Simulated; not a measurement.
RbO2 (I4/mmm, No. 139; structure not from a measured cell) was calculated with LDA (plane waves, PAW).

Numerical settings: plane-wave cutoff 500 eV, 14×14×14 k mesh, Fermi–Dirac smearing 0.05 eV, spin-polarised start, scalar-relativistic PAW data made under PBE.

Computed at the level's own relaxed cell.

Predict the volume per atom, equilibrium lattice constant a and lattice parameter c.


volume per atom: 17.36 Å³/atom
equilibrium lattice constant a: 3.952 Å
lattice parameter c: 6.671 Å

Note: the magnetic order was assumed, not searched for or taken from measurement; the relaxation could not lower the start's symmetry, so the cell can be a saddle point above a distorted one.

Computed values are for the static lattice.

The result took around 120 core-seconds (rough).

The program is a code for electronic structure.
